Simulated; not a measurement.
Start from NaI in the rock salt structure (space group Fm-3m, No. 225).

```
NaI
1.0
    0.00000     3.26405     3.26405
    3.26405     0.00000     3.26405
    3.26405     3.26405     0.00000
Na I
1 1
Direct
  0.00000   0.00000   0.00000
  0.50000   0.50000   0.50000
```

Cartesian axes are those of the cell as printed.

All numbers come from an electronic-structure code, PBE, PAW, cutoff 420 eV, no SOC.

Before the change:

```
Property   Result
--------  -------
Band gap  3.58 eV
```

Modification: biaxial strain +0.83 %, plane normal [111], relaxed out of plane (Cartesian); in-plane vectors clamped, the third vector and the atoms free.

Problem. How does this affect the out-of-plane strain?

Solution. The out-of-plane strain amounts to -0.68 %.

Problem. Estimate the effect on the in-plane stress.

Solution. The mean in-plane stress (compression positive) is -0.2 GPa.

Problem. Predict the new energy relative to the base.

Solution. The energy grows by 0.4 meV/atom.

Problem. What happens to the band gap?

Solution. The band gap decreases by 0.07 eV (3.58 eV → 3.51 eV).

Spin-orbit coupling, missing from the scalar runs, can matter with I. Semilocal Kohn–Sham gaps tend to fall short of experiment. No phonon test of stability was made.
